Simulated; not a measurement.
Worked example: dielectric-response calculation of SnO₂ (P4_2/mnm, 6 atoms in the cell).

Method of the run: PBE (plane waves, PAW).

```yaml
crystal:
  lattice:
    - [4.72578, 0.00000, 0.00000]
    - [0.00000, 4.72578, 0.00000]
    - [0.00000, 0.00000, 3.18043]
  atoms:
    - { symbol: Sn, position: [0.00000, 0.00000, 0.00000] }
    - { symbol: Sn, position: [0.50000, 0.50000, 0.50000] }
    - { symbol: O, position: [0.30700, 0.30700, 0.00000] }
    - { symbol: O, position: [0.80700, 0.19300, 0.50000] }
    - { symbol: O, position: [0.19300, 0.80700, 0.50000] }
    - { symbol: O, position: [0.69300, 0.69300, 0.00000] }
```

Reference input (self-consistent single point, DFT, PBE, plane waves, default PAW files): basis.ecutwfc = 420 eV; kpoints.mp_grid.grid = 5 5 8; hamiltonian.xc = pbe; hamiltonian.pseudopotentials = {kind: paw} (the program's default PAW files); scf.occupations.method = fermi_dirac; scf.occupations.width = 0.01 eV. This run's input differs from it in these lines:

Input:
```diff
@@ -14,3 +14,3 @@
 basis:
-  ecutwfc: 420.0
+  ecutwfc: 250.0
 kpoints:
@@ -21,7 +21,4 @@
 scf:
-  occupations: { method: fermi_dirac, width: 0.01 }
-output:
-  forces: true
-  eigenvalues: true
-  stress: true
+  occupations: { method: fixed }
+dielectric: {}
```

Output, abridged:

```
SCF iter   1: F=—  HF=-14309.755165 eV  |F-HF|=—  |Δ(HF+E_count)|=         —  Δρ=5.56e-2  dr2=7.20e-1  ethr=1.77e-3  ⟨swp⟩=4.9  Hψ=7403  notcnv=0  defer=252
all-band conjugate gradients solve this SCF's bands
preconditioner: auto → Resta (q_TF=auto, 2.590 Å⁻¹)
SCF iter   2: F=—  HF=-14309.565047 eV  |F-HF|=—  |Δ(HF+E_count)|=   1.90e-1  Δρ=1.89e-2  dr2=5.54e-2  ethr=1.39e-3  ⟨swp⟩=2.0  Hψ=3375  notcnv=0  defer=252
   [... lines left out ...]
SCF iter   6: F=—  HF=-14309.588122 eV  |F-HF|=—  |Δ(HF+E_count)|=   8.29e-7  Δρ=2.99e-5  dr2=4.33e-7  ethr=8.03e-9  ⟨swp⟩=2.0  Hψ=2861  notcnv=0  defer=106
SCF iter   7: F=—  HF=-14309.588122 eV  |F-HF|=—  |Δ(HF+E_count)|=   1.02e-7  Δρ=3.49e-6  dr2=6.48e-9  ethr=8.32e-10  ⟨swp⟩=2.0  Hψ=2652  notcnv=0  defer=106
SCF iter   8: F=—  HF=-14309.588122 eV  |F-HF|=—  |Δ(HF+E_count)|=  5.18e-10  Δρ=5.48e-7  dr2=1.73e-10  ethr=1.25e-11  ⟨swp⟩=2.0  Hψ=2745  notcnv=0  defer=106
SCF iter   9: F=-14309.588122 eV  HF=-14309.588122 eV  |F-HF|=0.00e0  |Δ(HF+E_count)|=  1.09e-10  Δρ=4.25e-8  dr2=1.86e-12  ethr=1.00e-12  ⟨swp⟩=8.7  Hψ=7181  notcnv=0
SCF 1 converged in 9 iterations: F = -14309.588122 eV  dr2 = 1.86e-12
DFPT response loops at Γ: preconditioner auto → Resta (q_TF=auto, 2.590 Å⁻¹)  ε∞=7.2 (no band partly filled) …
── the response to a field inside a basis, on 6×6×8 k-points: an SCF that follows is theirs, and a resumed run solves both again ──
Crystal: 6 atoms, lattice volume = 71.029 Å³
Bands: 27, of which v1, the nominal top of the filled ones, is band 26 counted from 1 (25 counted from 0)
k-points: 24 of 288
Initial density: handed on by an earlier stage of this run
Initial wavefunctions: pseudopotential atomic-orbital guess (no wavefunctions were taken with the density)
Eigensolver: Dense (24 Hₖ)
   [... lines left out ...]
Free energy (F): -14309.588122 eV
Fermi energy:    9.643943 eV
   [... lines left out ...]
         0.00000    0.00000   -2.26021
    site 5:
        -2.07545   -0.75745    0.00000
        -0.75745   -2.07545    0.00000
         0.00000    0.00000   -2.26021
  Z* charge neutrality: 2.437e-1 e pre-enforcement
  solved inside a basis spanned on kpoints, on 6×6×8 k-points, its susceptibility summed on 10×10×14: ε∞ is read to err by 6.2e-2, Z* by 1.0e-1 e (field_mesh …
```

The run took 15 SCF iterations in all: 9 for the first ground state and 6 for the second one, on which the response stands.

Summary of the result:
Free energy E − TS (on the zero of these files): -14309.5881 eV
Top of the valence band (on the code's own zero): 9.64 eV
Gap on the k-point mesh: 1.16 eV
ε∞, solved on 6×6×8 k-points with its susceptibility summed on 10×10×14 (xx, yy, zz): 4.33, 4.33, 4.65
Born charges from the same response run (mean of the diagonal, e): Sn 4.27, Sn 4.27, O -2.14, O -2.14, O -2.14, O -2.14

The starting cell has typed, rounded lattice constants, without a prior relaxation at this level. Its lattice was rescaled by up to half a per cent. The cutoff lies below the one recommended for these files.

Cost on one core of a shared machine: roughly 2 min.
